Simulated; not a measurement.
Start of a relaxation of Rh-slab on TaN(111), N-ended-slab (a run towards one local minimum of the spacing) (layers strained to one cell):

```
CELL_PARAMETERS angstrom
      5.41023     0.00000     0.00000
     -2.70511     4.68539     0.00000
      0.00000     0.00000    33.87900
ATOMIC_POSITIONS crystal
  N  0.33333 0.33333 0.26565
  N  0.66667 0.00000 0.26565
  N  0.00000 0.66667 0.26565
  Ta 0.33333 0.00000 0.30314
  Ta 0.66667 0.66667 0.30314
  Ta 0.00000 0.33333 0.30314
  N  0.00000 0.00000 0.34063
  N  0.33333 0.66667 0.34063
  N  0.66667 0.33333 0.34063
  Ta 0.33333 0.33333 0.37813
  Ta 0.66667 0.00000 0.37813
  Ta 0.00000 0.66667 0.37813
  N  0.33333 0.00000 0.41562
  N  0.66667 0.66667 0.41562
  N  0.00000 0.33333 0.41562
  Ta 0.00000 0.00000 0.45311
  Ta 0.33333 0.66667 0.45311
  Ta 0.66667 0.33333 0.45311
  N  0.33333 0.33333 0.49060
  N  0.66667 0.00000 0.49060
  N  0.00000 0.66667 0.49060
  Rh 0.00000 0.00000 0.54059
  Rh 0.00000 0.50000 0.54059
  Rh 0.50000 0.00000 0.54059
  Rh 0.50000 0.50000 0.54059
  Rh 0.83333 0.66667 0.60518
  Rh 0.83333 0.16667 0.60518
  Rh 0.33333 0.66667 0.60518
  Rh 0.33333 0.16667 0.60518
  Rh 0.66667 0.83333 0.66976
  Rh 0.66667 0.33333 0.66976
  Rh 0.16667 0.83333 0.66976
  Rh 0.16667 0.33333 0.66976
  Rh 0.00000 0.00000 0.73435
  Rh 0.00000 0.50000 0.73435
  Rh 0.50000 0.00000 0.73435
  Rh 0.50000 0.50000 0.73435
```

The numbers are results of PBE+D3(BJ) (plane waves to 420 eV, PAW), not measurements. Scalar-relativistic, without spin–orbit coupling; the runs are not spin-polarised. Its k-point mesh 7×7×1, Fermi–Dirac width 0.05 eV. A dipole correction is on.

Held fixed: the whole cell; x and y of atoms 30, 31, 32, 33, 34, 35, 36, 37 are held; free forces relaxed under 0.02 eV/Å.

Task: What does it relax into, and how much energy is released?

Result: The energy falls by 4.978 eV, and the end has space group P3, which the start had and the run cannot lower; the largest move of an atom within the cell is 0.643 Å (Ta16).

```
CELL_PARAMETERS angstrom
      5.41023     0.00000     0.00000
     -2.70511     4.68539     0.00000
      0.00000     0.00000    33.87900
ATOMIC_POSITIONS crystal
  N  0.32816 0.32822 0.27341
  N  0.67178 0.99994 0.27341
  N  0.00006 0.67184 0.27341
  Ta 0.34276 0.99987 0.29983
  Ta 0.65711 0.65724 0.29983
  Ta 0.00013 0.34289 0.29983
  N  0.00000 0.00000 0.34074
  N  0.33333 0.66667 0.33886
  N  0.66667 0.33333 0.33875
  Ta 0.33872 0.33801 0.37835
  Ta 0.66199 0.00070 0.37835
  Ta 0.99930 0.66128 0.37835
  N  0.30160 0.99963 0.41547
  N  0.69803 0.69840 0.41547
  N  0.00037 0.30197 0.41547
  Ta 0.00000 0.00000 0.47209
  Ta 0.33333 0.66667 0.44758
  Ta 0.66667 0.33333 0.44763
  N  0.36602 0.36614 0.48229
  N  0.63386 0.99988 0.48229
  N  0.00012 0.63398 0.48229
  Rh 0.00000 0.00000 0.54467
  Rh 0.99996 0.51382 0.54063
  Rh 0.51386 0.00004 0.54063
  Rh 0.48618 0.48614 0.54063
  Rh 0.82813 0.66311 0.60651
  Rh 0.83497 0.17187 0.60651
  Rh 0.33333 0.66667 0.60573
  Rh 0.33689 0.16503 0.60651
  Rh 0.66667 0.83333 0.66999
  Rh 0.66667 0.33333 0.67046
  Rh 0.16667 0.83333 0.66999
  Rh 0.16667 0.33333 0.66999
  Rh 0.00000 0.00000 0.73337
  Rh 0.00000 0.50000 0.73360
  Rh 0.50000 0.00000 0.73360
  Rh 0.50000 0.50000 0.73360
```
